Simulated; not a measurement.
System: interstitial Mg in zinc-blende AlP (charge state +2). The step: a concerted move, in which Al travels most; the atom moves 2.55 Å along (0.03, 0.46, -0.03) of the unit cell; at the end the Mg atom holds a host Al site and a host atom stands off its site; the moving atom starts with neighbours Mg at 2.63; P at 2.29, 3 P at 2.46 Å and ends with 4 Al at 2.91, Al at 2.97; Mg at 2.89; 2 P at 2.35, 2 P at 2.40 Å. DFT values are from the program (plane-wave PAW, 420 eV unless said) in a cell of 64 host sites, spin-restricted, static, with no finite-size correction. The charge state is imposed; whether it is stable for some Fermi level was not computed. Sites that were not tried may lie lower. The start lies 0.32 eV above the lowest site run (PBE). For the PBE band: the saddle point's order was not checked.

```tsv
Level	Forward barrier (eV)	Cost of the band or of the saddle's single point
CHGNet universal potential (has no charge state), its own band	0.57	-
PBE, a 2×2×2 k-point mesh shifted by half a step, band relaxed	1.63	roughly 40 core-minutes
PBE, a 3×3×3 k-point mesh shifted by half a step, same geometries	1.63	about 4 core-minutes (a rough figure)
r2SCAN at 500 eV, a 2×2×2 k-point mesh shifted by half a step, same geometries	…	very roughly 110 core-seconds
```

Fill in the missing entries.


- r2SCAN at 500 eV, a 2×2×2 k-point mesh shifted by half a step, same geometries, Forward barrier (eV): 1.77

The program is an electronic-structure code.
